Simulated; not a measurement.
**A computed series for MoN: thickness series**

Start from MoN in the rock salt structure (space group Fm-3m, No. 225; a = 4.2927 Å; a model cell, its experimental status unchecked). Axes: x, y, z lie along the cube axes.

Free-standing slabs (2 atom(s) a layer) normal to the z axis with 15 Å of vacuum; in-plane cell held at bulk.

Calculations: PBEsol (plane waves to 420 eV, PAW, no spin-orbit coupling).

Notes on the quantities. layer's space group: with vacuum.

| change | thickness between the outermost nuclei | layer's space group | shortest interatomic distance |
|---|---|---|---|
| base | – | – | 2.146 Å |
| 1 layer | – | P4/mmm (No. 123) | 2.146 Å |
| 2 layers | 2.32 Å | P4/nmm (No. 129) | 2.061 Å |
| 3 layers | 4.63 Å | P4/mmm (No. 123) | 2.014 Å |
| 4 layers | 6.86 Å | P4/nmm (No. 129) | 2.028 Å |
| 5 layers | 9.05 Å | P4/mmm (No. 123) | 1.996 Å |
| 6 layers | 11.29 Å | P4/nmm (No. 129) | 2.042 Å |
| 7 layers | 14.06 Å | P4/mmm (No. 123) | 2.015 Å |

The slabs' atoms were relaxed from bulk-like positions, and the slabs kept the symmetry they started with. The 7-layer slab is out of line with the thinner ones: its inner layers are stretched apart along z as well, so it probably relaxed into a different local minimum, and its jump in thickness should not be read as a trend with layer count. Whether these cells are dynamically stable was not tested. All final runs are without spin polarisation. An odd electron count without spin: MoN. MoN has a high density of states at the Fermi level and may be magnetic at this level.

The program is a quantum-chemistry and plane-wave code.
